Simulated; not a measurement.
```yaml
crystal:
  lattice:
    - [3.86904, 0.00000, 0.00000]
    - [0.00000, 5.46735, 0.00000]
    - [0.00000, 0.00000, 34.66313]
  atoms:
    - { symbol: Si, position: [0.00000, 0.96717, 0.00121] }
    - { symbol: Si, position: [0.50000, 0.21348, 0.99950] }
    - { symbol: Si, position: [0.50000, 0.44851, 0.05620] }
    - { symbol: Si, position: [0.00000, 0.69804, 0.05537] }
    - { symbol: Si, position: [0.00000, 0.95093, 0.11161] }
    - { symbol: Si, position: [0.50000, 0.20055, 0.11161] }
    - { symbol: Si, position: [0.50000, 0.44851, 0.16702] }
    - { symbol: Si, position: [0.00000, 0.69804, 0.16785] }
    - { symbol: Si, position: [0.00000, 0.96717, 0.22202] }
    - { symbol: Si, position: [0.50000, 0.21348, 0.22372] }
    - { symbol: Zn, position: [0.50000, 0.48906, 0.27643] }
    - { symbol: S, position: [0.00000, 0.76077, 0.27859] }
    - { symbol: Zn, position: [0.00000, 0.02408, 0.33451] }
    - { symbol: S, position: [0.50000, 0.26986, 0.33567] }
    - { symbol: Zn, position: [0.50000, 0.52071, 0.39068] }
    - { symbol: S, position: [0.00000, 0.76913, 0.38970] }
    - { symbol: Zn, position: [0.00000, 0.02023, 0.44529] }
    - { symbol: S, position: [0.50000, 0.26881, 0.44583] }
    - { symbol: Zn, position: [0.50000, 0.52049, 0.50106] }
    - { symbol: S, position: [0.00000, 0.76929, 0.50079] }
    - { symbol: Zn, position: [0.00000, 0.02042, 0.55619] }
    - { symbol: S, position: [0.50000, 0.26918, 0.55633] }
    - { symbol: Zn, position: [0.50000, 0.52065, 0.61161] }
    - { symbol: S, position: [0.00000, 0.76939, 0.61161] }
    - { symbol: Zn, position: [0.00000, 0.02042, 0.66703] }
    - { symbol: S, position: [0.50000, 0.26918, 0.66690] }
    - { symbol: Zn, position: [0.50000, 0.52049, 0.72216] }
    - { symbol: S, position: [0.00000, 0.76929, 0.72244] }
    - { symbol: Zn, position: [0.00000, 0.02023, 0.77793] }
    - { symbol: S, position: [0.50000, 0.26881, 0.77739] }
    - { symbol: Zn, position: [0.50000, 0.52071, 0.83254] }
    - { symbol: S, position: [0.00000, 0.76913, 0.83353] }
    - { symbol: Zn, position: [0.00000, 0.02408, 0.88871] }
    - { symbol: S, position: [0.50000, 0.26986, 0.88756] }
    - { symbol: Zn, position: [0.50000, 0.48906, 0.94679] }
    - { symbol: S, position: [0.00000, 0.76077, 0.94463] }
```

Methods: PBE (plane waves to 420 eV, PAW); r2SCAN (plane waves to 500 eV, PAW); HSE06 (plane waves to 420 eV, PAW). Geometries and values that name no level are of the first. Scalar-relativistic, without spin–orbit coupling; PBE gaps are too small against experiment. Its k-point mesh 6×5×1, Fermi–Dirac width 0.01 eV. HSE06 ran on meshes of its own (5×4×5); its edges and gaps are taken over the mesh and over extra points off it, mostly where PBE has its edges.

Problem. This cell holds two materials in layers. Name them, and give its gap and band alignment.

Solution. A (110) superlattice of 5 layers of Si and 13 of ZnS (Si in the diamond type, ZnS in the zinc blende type), in-plane lattice that of Si; the cell holds Si10Zn13S13. Offsets are the edge of ZnS less that of Si.
The strain of bulk ZnS held on this lattice, in plane and along the normal is +0.52 and +0.44 %, then -0.33 %. The PBE gap of the superlattice over the mesh and listed points off it is 0.94 eV, the r2SCAN gap of the superlattice over the mesh and listed points off it is 1.18 eV and the valence offset, ZnS less Si (PBE) comes out as -1.28 eV. The conduction offset, ZnS less Si (PBE) is +0.08 eV and the valence offset, ZnS less Si (HSE06 edges on the PBE line-up) comes out as -1.67 eV. The conduction offset, ZnS less Si (HSE06 edges on the PBE line-up) is +0.34 eV and the valence offset (r2SCAN) is -1.43 eV. The conduction offset (r2SCAN) is +0.30 eV.
